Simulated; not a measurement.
Consider a 24-atom cell of (Zr,Sn)O2 built in the monoclinic (baddeleyite) structure but no longer of that type after a first relaxation with a learned potential (CHGNet), site fractions Zr 0.125, Sn 0.875, short-range order -0.14 among the nearest mixed sites of the first mixed sublattice (0 is random, a negative value favours unlike neighbours), space group P1 at the end, its cell sheared by up to 10° against the end member's. Its start for the PBE relaxation, taken after that first one:

```
CELL_PARAMETERS angstrom
     10.59651    -0.06416    -0.89299
     -0.03258     4.85961    -0.00379
      0.46062    -0.00568     5.78029
ATOMIC_POSITIONS crystal
  Sn 0.12296 0.50519 0.66442
  Sn 0.62756 0.49379 0.66419
  Sn 0.37515 0.50065 0.33352
  Sn 0.87491 0.50097 0.33411
  Zr 0.37504 0.99961 0.82174
  Sn 0.87479 0.00051 0.83628
  Sn 0.12544 0.00454 0.16761
  Sn 0.62519 0.99599 0.16736
  O  0.03907 0.23172 0.89477
  O  0.54154 0.22630 0.89454
  O  0.46023 0.77069 0.10774
  O  0.96045 0.77491 0.10827
  O  0.46348 0.72051 0.60763
  O  0.96004 0.73151 0.60690
  O  0.03859 0.27614 0.39288
  O  0.53801 0.26247 0.39611
  O  0.20865 0.77346 0.89568
  O  0.71141 0.76831 0.89528
  O  0.28983 0.22998 0.10707
  O  0.78922 0.22764 0.10671
  O  0.28707 0.27962 0.60672
  O  0.79026 0.26841 0.60525
  O  0.21215 0.73799 0.39748
  O  0.71164 0.72485 0.39383
```

Values marked by level come from PBE (plane waves to 420 eV, PAW); PBE with spin-orbit coupling (plane waves to 420 eV, PAW). Geometries and values that name no level are of the first. Values not marked SOC have no spin–orbit coupling. Its k-point mesh 2×4×4, Fermi–Dirac width 0.01 eV.

Task: Predict the alloy's volume, bond lengths and gap.

Result: The volume per atom comes out as 12.40 Å³, the O–Sn bonds (within 1.22 times the sum of covalent radii) is 2.098 Å on average, from 2.044 to 2.149 (42) and the O–Zr bonds (within 1.22 times the sum of covalent radii) is 2.120 Å on average, from 2.051 to 2.209 (6). The check of the structure type comes out as not passed: over a tenth of the atoms count other neighbours than the ideal type within 1.2 times their shortest bond (scaled by covalent radii). The cations have six oxygen neighbours on average, where baddeleyite has seven, so these values are not those of a baddeleyite alloy, and no mixing enthalpy is given. The PBE gap over the mesh and listed points off it is 1.55 eV. The PBE+SOC gap over the mesh and listed points off it is 1.56 eV.
